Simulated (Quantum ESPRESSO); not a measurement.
# Variants of one calculation on AgAu₃ (I4/mmm, 4 atoms in the cell)

```xyz
4
Lattice="-2.0525 2.0525 4.1544 2.0525 -2.0525 4.1544 2.0525 2.0525 -4.1544" Properties=species:S:1:pos:R:3 pbc="T T T"
Ag     0.0000     0.0000     0.0000
Au     0.0000     2.0525     2.0772
Au     2.0525     0.0000     2.0772
Au     0.0000     0.0000     4.1544
```

Base run A: PBEsol, GBRV 1.5 ultrasoft (PBESOL) pseudopotentials run with Quantum ESPRESSO 7.5, self-consistent single point.

Its settings: ecutwfc = 40 Ry; ecutrho = 320 Ry; occupations = smearing; smearing = fermi-dirac; degauss = 0.0073499 Ry; potentials = {Ag: ag_pbesol_v1.4.uspp.F.UPF, Au: au_pbesol_v1.uspp.F.UPF}; K_POINTS = automatic 9 9 9 0 0 0; conv_thr = 1e-10 Ry.

The starting cell comes from a database of computed structures (which also holds hypothetical and non-ambient phases and stackings), without a prior relaxation at this level. In the base run, with a pressure of about -6 GPa the cell is away from its equilibrium volume at this level.

ΔF is the free energy per atom less that of run A. 

```
run  force_symmorphic, use_all_frac  ΔF (meV/atom)  pressure (GPa)
---  ------------------------------  -------------  --------------
A                  default, default           0.00           -5.86
B                     true, default           0.00           -5.86
C                     default, true           0.00           -5.86
```

Run C against A: The free energy hardly moves (within 1 meV/atom) and the pressure stays at -5.86 GPa.
